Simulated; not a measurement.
A 108-atom cell of Cl on the Al site in fcc Al, charge 0, off equilibrium (a step of a relaxation). Level of theory: PBE, PAW (plane waves to 420 eV). 4×4×4 shifted k-points, no spin polarisation. The relaxation began from host sites. No random moves were made, so the site's symmetry is held.

```
108
Lattice="12.126 0.000 0.000 0.000 12.126 0.000 0.000 0.000 12.126" Properties=species:S:1:pos:R:3 pbc="T T T"
Cl     0.000     0.000     0.000
Al     0.000     2.021     2.021
Al     2.021     0.000     2.021
Al     2.021     2.021     0.000
Al     0.000     0.000     4.042
Al     0.000     2.021     6.063
Al     2.021     0.000     6.063
Al     2.021     2.021     4.042
Al     0.000     0.000     8.084
Al     0.000     2.021    10.105
Al     2.021     0.000    10.105
Al     2.021     2.021     8.084
Al     0.000     4.042     0.000
Al     0.000     6.063     2.021
Al     2.021     4.042     2.021
Al     2.021     6.063     0.000
Al     0.000     4.042     4.042
Al     0.000     6.063     6.063
Al     2.021     4.042     6.063
Al     2.021     6.063     4.042
Al     0.000     4.042     8.084
Al     0.000     6.063    10.105
Al     2.021     4.042    10.105
Al     2.021     6.063     8.084
Al     0.000     8.084     0.000
Al     0.000    10.105     2.021
Al     2.021     8.084     2.021
Al     2.021    10.105     0.000
Al     0.000     8.084     4.042
Al     0.000    10.105     6.063
Al     2.021     8.084     6.063
Al     2.021    10.105     4.042
Al     0.000     8.084     8.084
Al     0.000    10.105    10.105
Al     2.021     8.084    10.105
Al     2.021    10.105     8.084
Al     4.042     0.000     0.000
Al     4.042     2.021     2.021
Al     6.063     0.000     2.021
Al     6.063     2.021     0.000
Al     4.042     0.000     4.042
Al     4.042     2.021     6.063
Al     6.063     0.000     6.063
Al     6.063     2.021     4.042
Al     4.042     0.000     8.084
Al     4.042     2.021    10.105
Al     6.063     0.000    10.105
Al     6.063     2.021     8.084
Al     4.042     4.042     0.000
Al     4.042     6.063     2.021
Al     6.063     4.042     2.021
Al     6.063     6.063     0.000
Al     4.042     4.042     4.042
Al     4.042     6.063     6.063
Al     6.063     4.042     6.063
Al     6.063     6.063     4.042
Al     4.042     4.042     8.084
Al     4.042     6.063    10.105
Al     6.063     4.042    10.105
Al     6.063     6.063     8.084
Al     4.042     8.084     0.000
Al     4.042    10.105     2.021
Al     6.063     8.084     2.021
Al     6.063    10.105     0.000
Al     4.042     8.084     4.042
Al     4.042    10.105     6.063
Al     6.063     8.084     6.063
Al     6.063    10.105     4.042
Al     4.042     8.084     8.084
Al     4.042    10.105    10.105
Al     6.063     8.084    10.105
Al     6.063    10.105     8.084
Al     8.084     0.000     0.000
Al     8.084     2.021     2.021
Al    10.105     0.000     2.021
Al    10.105     2.021     0.000
Al     8.084     0.000     4.042
Al     8.084     2.021     6.063
Al    10.105     0.000     6.063
Al    10.105     2.021     4.042
Al     8.084     0.000     8.084
Al     8.084     2.021    10.105
Al    10.105     0.000    10.105
Al    10.105     2.021     8.084
Al     8.084     4.042     0.000
Al     8.084     6.063     2.021
Al    10.105     4.042     2.021
Al    10.105     6.063     0.000
Al     8.084     4.042     4.042
Al     8.084     6.063     6.063
Al    10.105     4.042     6.063
Al    10.105     6.063     4.042
Al     8.084     4.042     8.084
Al     8.084     6.063    10.105
Al    10.105     4.042    10.105
Al    10.105     6.063     8.084
Al     8.084     8.084     0.000
Al     8.084    10.105     2.021
Al    10.105     8.084     2.021
Al    10.105    10.105     0.000
Al     8.084     8.084     4.042
Al     8.084    10.105     6.063
Al    10.105     8.084     6.063
Al    10.105    10.105     4.042
Al     8.084     8.084     8.084
Al     8.084    10.105    10.105
Al    10.105     8.084    10.105
Al    10.105    10.105     8.084
```

Task: Which atoms (counted from 1) feel the largest forces, and how much energy is released by the end of this relaxation?

Result: 
```csv
atom,Fx,Fy,Fz,size (eV/Å)
Al2,0.00,0.21,0.21,0.30
Al3,0.21,0.00,0.21,0.30
Al4,0.21,0.21,0.00,0.30
Al10,0.00,0.21,-0.21,0.30
Al11,0.21,0.00,-0.21,0.30
Al28,0.21,-0.21,0.00,0.30
Al26,0.00,-0.21,0.21,0.30
Al34,0.00,-0.21,-0.21,0.30
Al100,-0.21,-0.21,0.00,0.30
Al83,-0.21,0.00,-0.21,0.30
Al76,-0.21,0.21,0.00,0.30
Al75,-0.21,0.00,0.21,0.30
```
Relaxation lowers the energy by 0.13 eV.
